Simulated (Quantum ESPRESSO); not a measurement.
# A self-consistent single point of F2 (C2/c, 4 atoms in the cell) with Quantum ESPRESSO

Method of the run: LDA (PZ), GBRV 1.5 ultrasoft (LDA) pseudopotentials (plane waves; Quantum ESPRESSO).

This input was run:

```fortran
&control
  calculation = 'scf'
  prefix = 'run'
  outdir = './out'
  pseudo_dir = './'
  tprnfor = .true.
  tstress = .true.
/
&system
  ibrav = 0
  celldm(1) = 5.711405764
  nat = 4
  ntyp = 1
  ecutwfc = 40
  ecutrho = 200
  occupations = 'smearing'
  smearing = 'fermi-dirac'
  degauss = 0.000734986
/
&electrons
  conv_thr = 1.0d-9
/
ATOMIC_SPECIES
F     18.9984  f_lda_v1.4.uspp.F.UPF
ATOMIC_POSITIONS crystal
F     0.595830000    0.915330000    0.597960000
F     0.404170000    0.084670000    0.402040000
F     0.084670000    0.404170000    0.902040000
F     0.915330000    0.595830000    0.097960000
K_POINTS automatic
7 7 2  0 0 0
CELL_PARAMETERS alat
   0.850035765    -0.526724974     0.000000000
   0.850035765     0.526724974     0.000000000
  -0.186914418     0.000000000     2.193890937
```

The program printed (abridged):

```
     Message from routine setup:
     using ibrav=0 with symmetry is DISCOURAGED, use correct ibrav instead
     G-vector sticks info
     --------------------
     sticks:   dense  smooth     PW     G-vecs:    dense   smooth      PW
     Sum         461     375    121                17463    12505    2367

     bravais-lattice index     =            0
     lattice parameter (alat)  =       5.7114  a.u.
     unit-cell volume          =     366.0119 (a.u.)^3
     number of atoms/cell      =            4
     number of atomic types    =            1
     number of electrons       =        28.00
     number of Kohn-Sham states=           18
     kinetic-energy cutoff     =      40.0000  Ry
     charge density cutoff     =     200.0000  Ry
     scf convergence threshold =      1.0E-09
     mixing beta               =       0.7000
     number of iterations used =            8  plain     mixing
     Exchange-correlation=  SLA  PZ   NOGX NOGC
                           (   1   1   0   0   0   0   0)

     crystal axes: (cart. coord. in units of alat)
               a(1) = (   0.850036  -0.526725   0.000000 )
               a(2) = (   0.850036   0.526725   0.000000 )
               a(3) = (  -0.186914   0.000000   2.193891 )

     reciprocal axes: (cart. coord. in units 2 pi/alat)
               b(1) = (  0.588211 -0.949262  0.050114 )
               b(2) = (  0.588211  0.949262  0.050114 )
               b(3) = ( -0.000000  0.000000  0.455811 )

     ./f_lda_v1.4.uspp.F.UPF
     Pseudo is Ultrasoft, Zval =  7.0
     Using radial grid of  799 points,  4 beta functions with:
     Q(r) pseudized with  8 coefficients,  rinner =    0.950   0.950   0.950

     atomic species   valence    mass     pseudopotential
     F                 7.00    18.99840     F ( 1.00)

      4 Sym. Ops., with inversion, found ( 2 have fractional translation)

   Cartesian axes

     site n.     atom                  positions (alat units)
         1        F      tau(   1) = (   1.1727727   0.1682886   1.3118590  )
         2        F      tau(   2) = (   0.3403844  -0.1682886   0.8820319  )
         3        F      tau(   3) = (   0.2469272   0.1682886   1.9789774  )
         4        F      tau(   4) = (   1.2662299  -0.1682886   0.2149136  )

     number of k points=    32  Fermi-Dirac smearing, width (Ry)=  0.0007
                       cart. coord. in units 2pi/alat
        k(    1) = (   0.0000000   0.0000000   0.0000000), wk =   0.0204082
        k(    2) = (   0.0000000   0.0000000  -0.2279056), wk =   0.0204082
        k(    3) = (   0.0840301   0.1356089   0.0071592), wk =   0.0816327
   [... 29 lines left out ...]

     Dense  grid:    17463 G-vectors     FFT dimensions: (  25,  25,  60)

     Smooth grid:    12505 G-vectors     FFT dimensions: (  24,  24,  54)

     Initial potential from superposition of free atoms

     Self-consistent Calculation

     iteration #  1     ecut=    40.00 Ry     beta= 0.70
     Davidson diagonalization with overlap
     ethr =  1.00E-02,  avg # of iterations =  5.3

     Threshold (ethr) on eigenvalues was too large:
     Diagonalizing with lowered threshold

     Davidson diagonalization with overlap
     ethr =  9.30E-04,  avg # of iterations =  1.0

     total energy              =    -193.52740202 Ry
     estimated scf accuracy    <       0.25916226 Ry

     iteration #  2     ecut=    40.00 Ry     beta= 0.70
     Davidson diagonalization with overlap
     ethr =  9.26E-04,  avg # of iterations =  1.0

     total energy              =    -193.54203316 Ry
     estimated scf accuracy    <       0.01414263 Ry

     iteration #  3     ecut=    40.00 Ry     beta= 0.70
     Davidson diagonalization with overlap
     ethr =  5.05E-05,  avg # of iterations =  2.9

     total energy              =    -193.54299766 Ry
     estimated scf accuracy    <       0.00084328 Ry

   [... 2 blocks of this kind left out ...]

     iteration #  6     ecut=    40.00 Ry     beta= 0.70
     Davidson diagonalization with overlap
     ethr =  2.98E-09,  avg # of iterations =  1.6

     total energy              =    -193.54318383 Ry
     estimated scf accuracy    <       0.00000003 Ry

     iteration #  7     ecut=    40.00 Ry     beta= 0.70
     Davidson diagonalization with overlap
     ethr =  9.01E-11,  avg # of iterations =  2.0

     End of self-consistent calculation

          k = 0.0000 0.0000 0.0000 (  1561 PWs)   bands (ev):

   -27.5986 -27.4024 -21.3970 -20.8270  -9.7508  -8.6125  -6.1292  -6.0490
    -5.9462  -5.8959  -3.3657  -3.0466  -2.9249  -2.8677  -0.4125   0.7178
     6.5158   8.9212

          k = 0.0000 0.0000-0.2279 (  1546 PWs)   bands (ev):

   -27.5034 -27.5034 -21.1149 -21.1149  -9.2166  -9.2166  -6.0408  -6.0408
    -5.9211  -5.9211  -3.2399  -3.2399  -2.8964  -2.8964   0.1418   0.1418
     7.4127   7.4127

   [... 30 blocks of this kind left out ...]

     the Fermi energy is    -2.4370 ev

!    total energy              =    -193.54318383 Ry
     estimated scf accuracy    <          1.6E-10 Ry
     smearing contrib. (-TS)   =       0.00000000 Ry
     internal energy E=F+TS    =    -193.54318383 Ry

     The total energy is F=E-TS. E is the sum of the following terms:
     one-electron contribution =    -114.98419175 Ry
     hartree contribution      =      69.54684989 Ry
     xc contribution           =     -35.65478708 Ry
     ewald contribution        =    -112.45105489 Ry

     convergence has been achieved in   7 iterations

     Forces acting on atoms (cartesian axes, Ry/au):

     atom    1 type  1   force =     0.00057148    0.00971952   -0.02007343
     atom    2 type  1   force =    -0.00057148   -0.00971952    0.02007343
     atom    3 type  1   force =    -0.00057148    0.00971952    0.02007343
     atom    4 type  1   force =     0.00057148   -0.00971952   -0.02007343

     Total force =     0.044620     Total SCF correction =     0.000067

          total   stress  (Ry/bohr**3)                   (kbar)     P=      -41.46
  -0.00012699   0.00000000   0.00002073          -18.68        0.00        3.05
   0.00000000  -0.00022225   0.00000000            0.00      -32.69        0.00
   0.00002073   0.00000000  -0.00049636            3.05        0.00      -73.02

   JOB DONE.
```

The run converged in 7 iterations.

The starting cell comes from a database of computed structures (which also holds hypothetical and non-ambient phases and stackings), without a prior relaxation at this level. Its lattice was rescaled by up to half a per cent. With a pressure of about -4 GPa the cell is away from its equilibrium volume at this level.
